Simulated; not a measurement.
Start from V3Ge in the A15 (Cr3Si type) structure (space group Pm-3n, No. 223; a = 4.738 Å; weakly magnetic (sensitive to the mesh)). Axes: x, y, z lie along the cube axes.

The values are results of r2SCAN (PAW; 500 eV plane waves; scalar-relativistic without spin-orbit coupling), earlier PAW set, not measurements.

Before the change:

```
Property   Result
--------  -------
Pressure  0.0 GPa
Band gap     zero
```

Perturbation: the cell is compressed by 5.37 % along x with no lateral relaxation; the atoms relax in the strained cell.

### Question
Estimate the effect on the pressure.

### Answer
The pressure (mean of the normal stresses, compression positive) goes from zero to 12.3 GPa.

### Question
What happens to the band gap?

### Answer
The band gap stays zero.

The magnetic state is the one reached from the starting moments; the real material's order can differ, and small cells can't hold many antiferromagnetic ones. Stability against distortions was not tested. Starting moments died away, wholly or in part, for uniaxial strain ε_xx = −5.37 %; another magnetic solution may exist.
